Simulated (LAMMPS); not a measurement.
Melts of CdSe (zinc blende) with 50 % of Cd sites Hg cooled to 300 K at several rates.

Method: classical MD, pair style sw, file CdTeZnSeHgS0.sw, run in LAMMPS.

| cooling rate (K/s) | energy above the crystal | state | density | coordination number of Cd by Se | rough cost |
|---|---|---|---|---|---|
| 1e+12 | 0.183 eV/atom | glass | 6.72 g/cm³ (one sample) | 3.93 (counted to 3.22 Å) | 21 core-minutes |
| 1e+13 | 0.229 eV/atom | glass | 6.68 g/cm³ (one sample) | 3.85 (counted to 3.22 Å) | 6 core-minutes |
| 1e+14 | 0.267 eV/atom | glass | 6.62 g/cm³ (one sample) | 3.74 (counted to 3.22 Å) | 110 core-seconds |

Costs are rough and include melting and analysis.

Caution: the real material is a solid solution of CdSe and HgSe, which melts over a range of temperatures and loses its more volatile elements when open.
